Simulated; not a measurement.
Start from Re in the hcp (Mg type) structure (space group P6_3/mmc, No. 194; a = 2.758 Å, c = 4.463 Å).

The other end (x = 1) is Os in the hcp (Mg type) structure (space group P6_3/mmc, No. 194): 14.01 Å³/atom, gap zero.

Method: r2SCAN, PAW, 500 eV (no SOC).

For the base:

The shortest interatomic distance is 2.741 Å. The band gap is zero.

Now apply this change: a fraction x = 0.75 of the Re sites is given to Os, ordered in a cell of 8 atoms (starting symmetry C2/c) and fully relaxed.

Starting cell:

```xyz
8
Lattice="-1.3627 2.3603 -4.4103 -1.3627 2.3603 4.4103 5.4508 0.0000 0.0000" Properties=species:S:1:pos:R:3 pbc="T T T"
Re    -1.3627     3.9338    -1.1026
Os     0.0000     1.5735    -1.1026
Os     1.3627     3.9338    -1.1026
Os     2.7254     1.5735    -1.1026
Re     1.3627     0.7868     1.1026
Os     0.0000     3.1470     1.1026
Os     4.0881     0.7868     1.1026
Os     2.7254     3.1470     1.1026
```

### Question
Estimate the effect on the mixing energy, deviation of the volume from the linear, shortest interatomic distance and band gap.

### Answer
The mixing energy comes out as -0.07 eV/atom (to 0.01 eV only: unlike meshes or grids); the deviation of the volume from the linear (Vegard-type) interpolation comes out as -0.2 %; the shortest interatomic distance drops by 0.063 Å (2.741 Å → 2.678 Å); the band gap remains zero.

Each cell is one ordered arrangement of few atoms, which overstates ordering effects compared with a random alloy. Whether these cells are dynamically stable was not tested. All final runs are without spin polarisation.
